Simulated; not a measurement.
## Effect of biaxial strain +0.50 %, plane normal [111], relaxed out of plane on SrTiO3

Consider SrTiO$_{3}$ in the cubic perovskite structure (space group Pm-3m, No. 221; a = 3.936 Å). Axes: x, y, z lie along the cube axes.

Modification: biaxial strain +0.50 %, plane normal [111], relaxed out of plane (Cartesian); in-plane vectors clamped, the third vector and the atoms free.

Computed with DFT with PBE, PAW potentials and a 420 eV plane-wave cutoff, without spin-orbit coupling. Settings: 8×8×8 k-points, 0.05 eV Fermi–Dirac smearing.

The volume per atom goes up by 0.086 Å³, from 12.20 Å³ to 12.28 Å³ and the space group goes from Pm-3m (No. 221) to R-3m (No. 166). The energy grows by 0.7 meV/atom and the pressure (mean of the normal stresses, compression positive) decreases by 1.17 GPa, from 0.01 GPa to -1.16 GPa. The band gap drops by 0.04 eV, from 1.84 eV to 1.80 eV and the gap character amounts to indirect, T → Γ. The smallest direct gap falls by 0.05 eV (2.20 eV → 2.15 eV) and the electron mass is 0.69 mₑ out of plane, 0.54 mₑ in plane (at Γ). The hole mass is 2.3 mₑ out of plane, 0.96 mₑ in plane (at R) and the out-of-plane strain comes out as -0.30 %. The mean in-plane stress (compression positive) amounts to -1.7 GPa.

Masses are band curvatures over ±0.01 Å⁻¹ around the edge. Stability against distortions was not tested. The final runs are not spin-polarised. Many cubic perovskites are stable only at high temperature; tilts and polar distortions were not tested. Labels are those of the standard path for the cell's own space group.
